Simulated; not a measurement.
**Formation energy of TaN (rock salt, Fm-3m) from the elements: levels of theory**

This concerns the formation energy of TaN (rock salt, Fm-3m) from the elements. Reaction: Ta (bcc) + 1/2 N2 (gas) → TaN (rock salt). Negative: the products are lower in energy. The value is per atom of the solid.

TaN (rock salt, Fm-3m), 2 atoms in the cell; metallic (partly filled levels) with PBE. Conventional cell: a = b = c = 4.4172 Å, α = β = γ = 90.00°.

Setting: static, neutral cells (PAW) whose structures rest at the PBE level. The program runs with its default PAW set. Other levels take these structures, unless marked own geometry. The lattices are those relaxed with PBE, so at other levels the solids can be strained, which adds to the spread. A dispersion term (D3(BJ), or D4 for r2SCAN) was computed beside these levels and is taken off wherever the name lacks it. The runs are scalar-relativistic, without spin-orbit coupling.

```json
[
 {"Functional": "PBE", "value (eV/atom)": "-0.83"},
 {"Functional": "PBE+D3(BJ)", "value (eV/atom)": "-0.96"},
 {"Functional": "LDA", "value (eV/atom)": "-1.26"},
 {"Functional": "PBEsol", "value (eV/atom)": "…"},
 {"Functional": "RPBE", "value (eV/atom)": "-0.64"},
 {"Functional": "r2SCAN+D4", "value (eV/atom)": "-1.03"},
 {"Functional": "r2SCAN (own geometry)", "value (eV/atom)": "-0.96"}
]
```

Problem. Complete the blanks.

Solution. 
- PBEsol, value (eV/atom): -1.04

The levels span 0.62 eV/atom, from LDA (-1.26) to RPBE (-0.64).

Rough cost of one single point on TaN (rock salt), against PBEsol's on the same shared machine and with each level's own mesh and cutoff: r2SCAN about 2 times.
